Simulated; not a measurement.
Amorphous Si$_{24}$O$_{18}$C$_{12}$N$_{12}$H$_{6}$, 72 atoms at 2.25 g/cm³, one PBE-relaxed geometry, zone centre. Methods: PBE, scalar-relativistic without spin-orbit coupling; r2SCAN, scalar-relativistic without spin-orbit coupling; HSE06, scalar-relativistic without spin-orbit coupling. Plane waves to 420 eV (r2SCAN 500 eV); exact exchange is cut at the cell's faces. At PBE the levels at both edges of the gap are localised (band-tail or defect states), and the nearest spread-out levels lie 1.8 eV apart at the zone centre. The spacing between the localised edge levels shifts noticeably with the k-mesh, so it is a value of this cell and mesh. The higher rungs were started with moments on some atoms, which died out.

It comes from a melt-quench run on a machine-learned potential (CHGNet), relaxed afterwards by DFT. O and N atoms were pushed apart under 1.9 Å during the dynamics, to hinder bonds among them. The hot cell started wider than the set density and was brought back towards it in steps. It is the lowest in DFT energy of 2 quenches. It is a model cell: composition and starting density were chosen by hand, and all elements were melted together. No dispersion term was used. Its density started from a set value of 2.25 and ended at 2.25 g/cm³. The simulated quench (nominally 710 K/ps over its main leg) is rapid and tends to freeze in more defects than a deposited or slowly cooled glass has. One small periodic cell is one sample of the glass; other quenches scatter about these values. The volume was held where the preparation left it and the shape relaxed, at a PBE pressure of -3.5 GPa (tension). Stress components on the final sampling reach 3.5 GPa. On a 2×2×2 Γ-centred mesh force components of up to 0.14 eV/Å stay, since the relaxation ran on the zone centre alone.

The relaxation ran on the zone centre alone. At PBE the gap between localised states is 0.21 eV on a 2×2×2 Γ-centred mesh, and the spacing at the zone centre alone 0.33 eV.

Problem. What zone-centre spacing does r2SCAN give, roughly?

Solution. 0.39 eV (+0.07 eV against PBE).

Problem. What zone-centre spacing does HSE06 give, roughly?

Solution. 0.84 eV (+0.52 eV against PBE).

The highest filled and the lowest empty state spread over these numbers of atoms (participation numbers): PBE: 5.0 and 3.7; r2SCAN: 4.5 and 3.6; HSE06: 3.9 and 3.4.
